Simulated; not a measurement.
The complex Cu vacancy + Ge on the Cu site in fcc Cu (the Cu site; Cu 2.57 Å away) and its isolated parts, neutral cells.

Computed with PBE, PAW (plane waves to 420 eV). Set-up: 32-site cell; 6×6×6 shifted k-points; no Hubbard U; not converged in cell size; the relaxation kept the symmetry of the starting site.

```json
[
 {"defect": "Cu vacancy", "charge": "0", "E_f, elements as references (eV)": "1.11"},
 {"defect": "Ge on the Cu site", "charge": "0", "E_f, elements as references (eV)": "0.03"},
 {"defect": "Cu vacancy + Ge on the Cu site", "charge": "0", "E_f, elements as references (eV)": "0.89"}
]
```

Binding energy, the parts less the complex: 1.11 + 0.03 − (0.89) = 0.25 eV, bound.
